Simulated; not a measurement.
Start of a relaxation of C 9H (hcccchhhc) (a stacking that need not occur in nature):

```yaml
crystal:
  lattice:
    - [2.52547, 0.00000, 0.00000]
    - [-1.26273, 2.18712, 0.00000]
    - [0.00000, 0.00000, 18.55831]
  atoms:
    - { symbol: C, position: [0.00000, 0.00000, 0.00000] }
    - { symbol: C, position: [0.00000, 0.00000, 0.08333] }
    - { symbol: C, position: [0.66667, 0.33333, 0.11111] }
    - { symbol: C, position: [0.66667, 0.33333, 0.19444] }
    - { symbol: C, position: [0.33333, 0.66667, 0.22222] }
    - { symbol: C, position: [0.33333, 0.66667, 0.30556] }
    - { symbol: C, position: [0.00000, 0.00000, 0.33333] }
    - { symbol: C, position: [0.00000, 0.00000, 0.41667] }
    - { symbol: C, position: [0.66667, 0.33333, 0.44444] }
    - { symbol: C, position: [0.66667, 0.33333, 0.52778] }
    - { symbol: C, position: [0.33333, 0.66667, 0.55556] }
    - { symbol: C, position: [0.33333, 0.66667, 0.63889] }
    - { symbol: C, position: [0.66667, 0.33333, 0.66667] }
    - { symbol: C, position: [0.66667, 0.33333, 0.75000] }
    - { symbol: C, position: [0.33333, 0.66667, 0.77778] }
    - { symbol: C, position: [0.33333, 0.66667, 0.86111] }
    - { symbol: C, position: [0.66667, 0.33333, 0.88889] }
    - { symbol: C, position: [0.66667, 0.33333, 0.97222] }
```

All values below come from PBE (plane waves to 420 eV, PAW). No spin–orbit coupling. Its k-point mesh 9×9×2, Fermi–Dirac width 0.01 eV.

Held fixed: nothing of the cell; free forces relaxed under 0.01 eV/Å.

What does it relax into, and how much energy is released?

The energy falls by 0.038 eV, and the end has space group P3m1, which the start had and the run cannot lower.

```yaml
crystal:
  lattice:
    - [2.51904, 0.00000, 0.00000]
    - [-1.25952, 2.18156, 0.00000]
    - [0.00000, 0.00000, 18.67199]
  atoms:
    - { symbol: C, position: [0.00000, 0.00000, 0.00038] }
    - { symbol: C, position: [0.00000, 0.00000, 0.08443] }
    - { symbol: C, position: [0.66667, 0.33333, 0.11223] }
    - { symbol: C, position: [0.66667, 0.33333, 0.19500] }
    - { symbol: C, position: [0.33333, 0.66667, 0.22264] }
    - { symbol: C, position: [0.33333, 0.66667, 0.30546] }
    - { symbol: C, position: [0.00000, 0.00000, 0.33310] }
    - { symbol: C, position: [0.00000, 0.00000, 0.41592] }
    - { symbol: C, position: [0.66667, 0.33333, 0.44356] }
    - { symbol: C, position: [0.66667, 0.33333, 0.52632] }
    - { symbol: C, position: [0.33333, 0.66667, 0.55415] }
    - { symbol: C, position: [0.33333, 0.66667, 0.63811] }
    - { symbol: C, position: [0.66667, 0.33333, 0.66616] }
    - { symbol: C, position: [0.66667, 0.33333, 0.75003] }
    - { symbol: C, position: [0.33333, 0.66667, 0.77808] }
    - { symbol: C, position: [0.33333, 0.66667, 0.86202] }
    - { symbol: C, position: [0.66667, 0.33333, 0.88987] }
    - { symbol: C, position: [0.66667, 0.33333, 0.97256] }
```
